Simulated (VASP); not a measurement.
# InSb: transverse stress against strain

InSb (zinc blende, F-43m, 33.567 Å³/atom and stress up to 0.07 GPa in the relaxed cell, cube axes along x, y and z) under a strain ε along a cube axis (axis z), the other axes held. LDA in VASP (plane waves, PAW), 480 eV, 8×8×8 Γ-centred mesh, Methfessel-Paxton smearing 0.10 eV; ions are relaxed, or left where forces stay under 0.02 eV/Å, within the symmetry of each cell. Stress is positive for a compressed cell.

Here s stands for strain and y for stress xx.

| strain (%) | stress xx (GPa) |
|---|---|
| -3.00 | ? |
| -1.50 | 0.67 |
| -1.00 | 0.46 |
| -0.50 | 0.26 |
| 0.00 | 0.07 |
| 0.50 | -0.12 |
| 1.00 | -0.29 |
| 1.50 | -0.46 |

Fit y of the 7 rows that show it with a straight line. Means: s 0, y 0.084. About the means, the sum of products is -2.6350 and the sum of squares of s is 7.0000; the slope is their ratio. Least squares gives y = 0.084 - 0.3764·s. Residuals (row less fit): 0.021, 0.000, -0.012, -0.014, -0.016, 0.002, 0.021; standard error 0.017 (degrees of freedom: 5). The slope gives the elastic constant C12 = 37.6 ± 0.7 GPa (± standard error of the fit, which holds the terms cut off).

Task: Predict the withheld y at s = -3.00 from the fit, and compare with the calculation.

Result: y = 0.084 - 0.3764 × (-3.0) = 1.213 GPa. The calculation gives 1.33 GPa, 0.117 GPa above the prediction (6.5 % of the range of y in the table). The row lies outside the fitted rows, so this is an extrapolation. From the scatter of the fitted rows alone, a prediction at this place has a standard error of 0.027 GPa, so the miss is 4.3 times that.

A polynomial of degree 2 through the 12 other runs of the series gives 1.33 there, so most of the miss is curvature that the fit leaves out. This level leaves no gap over 0.05 eV at strain -0.50, 0.00, 0.50, 1.00, 1.50 %. Spin-orbit coupling is left out, which can shift these values for the heavy elements here. Rows are the converged runs of the series near zero and its far end, less any whose ions stayed unrelaxed beside relaxed ones; series whose fitted rows scatter by over a few per cent of the range, as at a crossing or softening among them, aren't shown in this form. Most that stay on the fit to the last digits aren't either.
